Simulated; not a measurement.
Convergence series on CaV4O10 (P1, 15 atoms in the cell)

```
CaV4O10
1.0
   11.34941     0.00000     0.00000
    0.00000     1.85715     5.67090
    0.00000    -1.85715     5.67090
Ca V O
1 4 10
Cartesian
  5.66009   0.02592  10.19141
  3.95379   0.00056   2.28150
  7.42344  -0.00250   2.28225
  1.68334  -0.03289   8.95758
  9.62701   0.02592   8.95177
 -0.04392  -0.01293   8.29290
  5.67653   0.02823   3.25543
  9.33685   0.01305   2.83251
  2.02791   0.02658   2.84086
  7.69306  -0.00852   8.59570
  3.65429  -0.04225   8.61164
  4.21737  -0.03177   0.67280
  7.13275  -0.03294   0.64710
  1.56809   0.02595  10.57073
  9.83525   0.01758  10.56455
```
Moments meant for the start (each program seeds them in its own way; μB, in the order of the atoms Ca V V V V O O O O O O O O O O): 0.0 2.0 2.0 0.0 0.0 0.0 0.0 0.0 0.0 0.0 0.0 0.0 0.0 0.0 0.0.

Method: LDA (PW92)+U, default PAW files made with PBE (plane waves).

The starting cell comes from a database of computed structures (which also holds hypothetical and non-ambient phases and stackings), without a prior relaxation at this level. Its atoms were displaced at random from the sites of space group no. 38. The magnetic order is the one reached from the typed start; others were not searched systematically. With U or open f shells several self-consistent states can exist. The program warned that, by what it read of turns of the moments, another magnetic order lies lower. In the base run, with a pressure of about -10 GPa the cell is away from its equilibrium volume at this level. In the base run, forces exceed 1 eV/Å. The program's pressure includes its estimate of the finite-basis (Pulay) stress. The shifted mesh does not hold Γ, so a gap read on it misses any band edge there.

Held fixed: kpoints.mp_grid.grid = 2 5 5; kpoints.mp_grid.shift = 0.5 0.5 0.5; hamiltonian.xc = lda; hamiltonian.pseudopotentials = {kind: paw} (the program's default PAW files); hamiltonian.hubbard.sites = [{species: V, l: d, u_eff: 3.25}] eV; magnetization.spin_polarized = true; scf.occupations.method = gaussian; scf.occupations.width = 0.02 eV.

These are the values that this program gave, and no reference: magnets with a U can end in a higher state.

One setting was refined from run 1 to run 12; energies are per atom, relative to the last run.

```json
[
 {"run": "1", "ΔF (meV/atom)": "13941.0", "pressure (GPa)": "6.34", "largest force (eV/Å)": "7.362", "gap on the mesh (eV)": "0.603", "size of the net moment (μB/atom)": "0.13", "uncorrected pressure (GPa)": "-391.32", "plane waves": "1203", "iterations": "19"},
 {"run": "2", "ΔF (meV/atom)": "4982.7", "pressure (GPa)": "-6.55", "largest force (eV/Å)": "2.229", "gap on the mesh (eV)": "0.910", "size of the net moment (μB/atom)": "0.13", "uncorrected pressure (GPa)": "-192.04", "plane waves": "1651", "iterations": "20"},
 {"run": "3", "ΔF (meV/atom)": "1688.6", "pressure (GPa)": "-11.67", "largest force (eV/Å)": "2.123", "gap on the mesh (eV)": "0.930", "size of the net moment (μB/atom)": "0.13", "uncorrected pressure (GPa)": "-89.70", "plane waves": "2139", "iterations": "21"},
 {"run": "4", "ΔF (meV/atom)": "468.5", "pressure (GPa)": "-11.15", "largest force (eV/Å)": "2.912", "gap on the mesh (eV)": "0.991", "size of the net moment (μB/atom)": "0.13", "uncorrected pressure (GPa)": "-38.57", "plane waves": "2737", "iterations": "22"},
 {"run": "5", "ΔF (meV/atom)": "135.8", "pressure (GPa)": "-10.61", "largest force (eV/Å)": "3.014", "gap on the mesh (eV)": "0.981", "size of the net moment (μB/atom)": "0.13", "uncorrected pressure (GPa)": "-20.44", "plane waves": "3349", "iterations": "22"},
 {"run": "6", "ΔF (meV/atom)": "29.4", "pressure (GPa)": "-10.46", "largest force (eV/Å)": "3.002", "gap on the mesh (eV)": "0.985", "size of the net moment (μB/atom)": "0.13", "uncorrected pressure (GPa)": "-13.14", "plane waves": "4015", "iterations": "22"},
 {"run": "7", "ΔF (meV/atom)": "6.7", "pressure (GPa)": "-10.44", "largest force (eV/Å)": "2.997", "gap on the mesh (eV)": "0.985", "size of the net moment (μB/atom)": "0.13", "uncorrected pressure (GPa)": "-11.15", "plane waves": "4669", "iterations": "22"},
 {"run": "8", "ΔF (meV/atom)": "0.99", "pressure (GPa)": "-10.43", "largest force (eV/Å)": "2.997", "gap on the mesh (eV)": "0.986", "size of the net moment (μB/atom)": "0.13", "uncorrected pressure (GPa)": "-10.48", "plane waves": "5823", "iterations": "22"},
 {"run": "9", "ΔF (meV/atom)": "0.72", "pressure (GPa)": "-10.43", "largest force (eV/Å)": "2.998", "gap on the mesh (eV)": "0.986", "size of the net moment (μB/atom)": "0.13", "uncorrected pressure (GPa)": "-10.44", "plane waves": "6889", "iterations": "25"},
 {"run": "10", "ΔF (meV/atom)": "0.49", "pressure (GPa)": "-10.44", "largest force (eV/Å)": "2.999", "gap on the mesh (eV)": "0.986", "size of the net moment (μB/atom)": "0.13", "uncorrected pressure (GPa)": "-10.45", "plane waves": "8587", "iterations": "25"},
 {"run": "11", "ΔF (meV/atom)": "0.30", "pressure (GPa)": "-10.44", "largest force (eV/Å)": "3.000", "gap on the mesh (eV)": "0.986", "size of the net moment (μB/atom)": "0.13", "uncorrected pressure (GPa)": "-10.45", "plane waves": "10831", "iterations": "25"},
 {"run": "12", "ΔF (meV/atom)": "0.00", "pressure (GPa)": "-10.44", "largest force (eV/Å)": "3.000", "gap on the mesh (eV)": "0.986", "size of the net moment (μB/atom)": "0.13", "uncorrected pressure (GPa)": "-10.46", "plane waves": "13235", "iterations": "22"}
]
```

Task: Which keyword was swept?

Result: One answer among several that fit: basis.ecutwfc, over 170 eV, 210 eV, 250 eV, 295 eV, 335 eV, 380 eV, 420 eV, 485 eV, 545 eV, 630 eV, 735 eV, 840 eV.

Keys are those of the program.
